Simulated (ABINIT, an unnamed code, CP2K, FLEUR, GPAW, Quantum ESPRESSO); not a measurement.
## GaAgSe₂ (I-42d, 8 atoms in the cell) computed with different codes at matched settings

Self-consistent single point.

```yaml
crystal:
  lattice:
    - [-2.93071, 2.93071, 5.43454]
    - [2.93071, -2.93071, 5.43454]
    - [2.93071, 2.93071, -5.43454]
  atoms:
    - { symbol: Ga, position: [0.25000, 0.75000, 0.50000] }
    - { symbol: Ga, position: [0.50000, 0.50000, 0.00000] }
    - { symbol: Ag, position: [0.00000, 0.00000, 0.00000] }
    - { symbol: Ag, position: [0.75000, 0.25000, 0.50000] }
    - { symbol: Se, position: [0.59336, 0.62500, 0.46836] }
    - { symbol: Se, position: [0.37500, 0.84336, 0.96836] }
    - { symbol: Se, position: [0.15664, 0.12500, 0.53164] }
    - { symbol: Se, position: [0.87500, 0.40664, 0.03164] }
```

All programs got the same cell, k-point mesh and kind of occupations (in the unnamed code's words: kpoints.mp_grid.grid = 3 3 3; scf.occupations.method = fermi_dirac; scf.occupations.width = 0.02 eV); potentials, basis and cutoffs are each program's usual ones.

```json
[
 {"code": "unnamed code", "model": "PBE, PAW files", "pressure (GPa)": "6.45", "largest force (eV/Å)": "0.332", "gap on the mesh (eV)": "0.571", "k-points": "6", "cutoff": "420 eV"},
 {"code": "FLEUR", "model": "PBE, all-electron FLAPW (FLEUR), scalar-relativistic valence", "pressure (GPa)": "–", "largest force (eV/Å)": "0.324", "gap on the mesh (eV)": "0.572", "k-points": "6", "cutoff": "Kmax 4.1 1/bohr"},
 {"code": "CP2K", "model": "PBE, GPW, DZVP-MOLOPT-SR-GTH basis, GTH-PBE potentials (GTH_POTENTIALS)", "pressure (GPa)": "7.40", "largest force (eV/Å)": "0.343", "gap on the mesh (eV)": "0.557", "k-points": "14", "cutoff": "grid 600 Ry"},
 {"code": "Quantum ESPRESSO", "model": "PBE, PseudoDojo standard norm-conserving (PBE) pseudopotentials", "pressure (GPa)": "6.55", "largest force (eV/Å)": "0.340", "gap on the mesh (eV)": "0.565", "k-points": "6", "cutoff": "90 Ry"},
 {"code": "GPAW", "model": "PBE, GPAW PAW datasets PBE (gpaw-data 1.0.1)", "pressure (GPa)": "7.14", "largest force (eV/Å)": "0.468", "gap on the mesh (eV)": "0.587", "k-points": "6", "cutoff": "550 eV"},
 {"code": "ABINIT", "model": "PBE, norm-conserving pseudopotentials (PseudoDojo nc-sr-05 PBE standard)", "pressure (GPa)": "6.54", "largest force (eV/Å)": "0.340", "gap on the mesh (eV)": "0.565", "k-points": "6", "cutoff": "43 Ha"}
]
```

A dash marks a value that a program does not give, or that is left out as unsure.

Gaps are read on the mesh.

The spread over the programs that give each value: pressure within 0.95 GPa; largest force within 0.144 eV/Å; gap on the mesh within 0.030 eV.

The starting cell comes from a database of computed structures (which also holds hypothetical and non-ambient phases and stackings), without a prior relaxation at this level. Its lattice was rescaled by a random factor within 2.5 % of one. On the unnamed code's run: In the base run, with a pressure of about 6 GPa the cell is away from its equilibrium volume at this level.

### Question
Why do the programs differ, and what cannot be compared?

### Answer
Differences of this kind can come from the potentials, where these differ, and from what each basis and cutoff leave unconverged. The valence holds different numbers of electrons (unnamed code 128, FLEUR 124, CP2K 72, Quantum ESPRESSO 128, GPAW 64, ABINIT 128). The zero of total energies and Fermi levels follows the potentials and each program's conventions, so they are not compared here. CP2K uses small atom-centred bases, whose incompleteness enters pressures, forces and empty levels differently from a plane-wave cutoff. FLEUR treats all electrons, but the usual bases taken here (sphere radii, linearisation, local orbitals, empty states) were not tested for convergence, so the values are no reference for the others. The unnamed code's pressure is given at a fixed set of plane waves, as the other plane-wave codes print theirs; with its correction for the finite basis it is 6.49 GPa. The programs reduce the same mesh by symmetry to different extents, which changes the work and not the result.

Left out of this page: SIESTA (unsound by tests on forces, stress, charge or solver warnings).

Keys are those of the unnamed code.
